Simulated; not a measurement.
The starting structures come from a database of crystals and need not be the phases stable at ambient conditions.

Consider the following.

```
CELL_PARAMETERS angstrom
      4.61507     0.00000     0.00000
      0.00000     2.95519     0.00000
      0.00000     0.00000     4.94751
ATOMIC_POSITIONS crystal
  Ti 0.25000 0.00000 0.82019
  Ti 0.75000 0.00000 0.17981
  Au 0.25000 0.50000 0.32411
  Au 0.75000 0.50000 0.67589
```

Space group of this cell: Pmma. The cell is taken as given; by PBEsol its mean pressure is -4.9 GPa.

Signs of the converged moments (0: under 0.4 μB), in the order of the atoms: + + 0 0.

The collinear ferromagnetic order is imposed and was not compared with others. The moments are laid along axes of the conventional cell, in Cartesian components: c = (0.00, 0.00, 1.00); a = (1.00, 0.00, 0.00); b = (0.00, 1.00, 0.00). Mesh 12×18×10, Fermi-Dirac width 0.05 eV; energies are free energies at that width, and shape anisotropy is left out.

Problem. How large is the magnetocrystalline anisotropy by PBEsol with self-consistent spin-orbit coupling run with an electronic-structure code?

Solution. Small: the directions lie within 0.03 meV a cell, under 0.1 meV a magnetic atom, which this mesh doesn't resolve reliably.
